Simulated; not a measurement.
## Step by step: energy of one form of FeS2 over another

Subject: the energy of one form of FeS2 over another. The value is E(A) − E(B), in meV per atom.

A: FeS2 (Pnnm), 6 atoms in the cell; spin state with PBE: no moments.
```
CELL_PARAMETERS angstrom
      0.00000     0.00000     3.38961
      4.43887     0.00000     0.00000
      0.00000     5.40951     0.00000
ATOMIC_POSITIONS crystal
  Fe 0.50000 0.50000 0.50000
  Fe 0.00000 0.00000 0.00000
  S  0.50000 0.29374 0.87517
  S  0.50000 0.70626 0.12483
  S  0.00000 0.79374 0.62483
  S  0.00000 0.20626 0.37517
```

B: FeS2 (Pa-3), 12 atoms in the cell; semiconducting with PBE; spin state with PBE: no moments.
```
FeS2
1.0
    5.40335     0.00000     0.00000
    0.00000     5.40335     0.00000
    0.00000     0.00000     5.40335
Fe S
4 8
Direct
  0.00000   0.50000   0.50000
  0.50000   0.50000   0.00000
  0.50000   0.00000   0.50000
  0.00000   0.00000   0.00000
  0.38263   0.11737   0.88263
  0.61737   0.88263   0.11737
  0.11737   0.88263   0.38263
  0.88263   0.11737   0.61737
  0.88263   0.38263   0.11737
  0.11737   0.61737   0.88263
  0.61737   0.61737   0.61737
  0.38263   0.38263   0.38263
```

Setting: static, neutral cells (PAW) whose structures rest at the PBE level. The program runs with its default PAW set. Other levels take these structures. The lattices are those relaxed with PBE, so at other levels the solids can be strained, which adds to the spread. A dispersion term (D3(BJ), or D4 for r2SCAN) was computed beside these levels and is taken off wherever the name lacks it. No Hubbard U is applied.

Total energies of the cells in eV, at zero smearing width. They compare only within one column; the weights balance every element.

| cell | atoms | weight | PBE | LDA |
|---|---|---|---|---|
| A: FeS2 (Pnnm) | 6 | +2 | -12572.41457 | -12322.65335 |
| B: FeS2 (Pa-3) | 12 | −1 | -25144.71281 | -24645.32615 |

PBE: 2 × (-12572.41457) − (-25144.71281) = -0.116 eV; dividing by 12 atoms gives -10 meV/atom.

LDA: 2 × (-12322.65335) − (-24645.32615) = 0.019 eV; dividing by 12 atoms gives 2 meV/atom.

What follows from the PBE value: Against the thermal energy at 300 K, k_BT = 25.9 meV, the difference of 9.7 meV per atom is 0.37 k_BT. To turn the order at 1000 K, where k_BT = 86.2 meV, the higher one would need 0.11 k_B per atom more entropy.
